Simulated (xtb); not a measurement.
xtb 6.7.1, GFN2-xTB: Ta(Cl)(NMe2)4 (C[N](C)[Ta]([Cl])([N](C)C)([N](C)C)[N](C)C), 38 atoms. The geometry is a generated start, not checked to be a minimum at this level.

```
Property                   Value
-----------------  -------------
run flags                 --grad
method                  GFN2-xTB
--acc                1 (default)
--etemp (K)        300 (default)
basis functions               92
valence electrons             88
```

Charge 0 and multiplicity 1 are set for this test and not shown to be the ground state.

One run each on 1 thread. Values of broydamp tried: 0.02, 0.05, 0.1, 0.2, 0.4 (default), 0.6, 0.8, 1.

Problem. Which value of broydamp needs the fewest SCC iterations, and what happens away from it?

Solution. Fewest SCC iterations, within one of each other: 0.2 with 17, 0.4 (default) with 16, 0.6 with 17. The count rises to 27 at 0.02. All converge to one solution.

```json
[
 {"broydamp": "0.02", "SCC iterations": "27", "end": "same solution"},
 {"broydamp": "0.05", "SCC iterations": "23", "end": "same solution"},
 {"broydamp": "0.1", "SCC iterations": "19", "end": "same solution"},
 {"broydamp": "0.2", "SCC iterations": "17", "end": "same solution"},
 {"broydamp": "0.4 (default)", "SCC iterations": "16", "end": "same solution"},
 {"broydamp": "0.6", "SCC iterations": "17", "end": "same solution"},
 {"broydamp": "0.8", "SCC iterations": "18", "end": "same solution"},
 {"broydamp": "1", "SCC iterations": "19", "end": "same solution"}
]
```
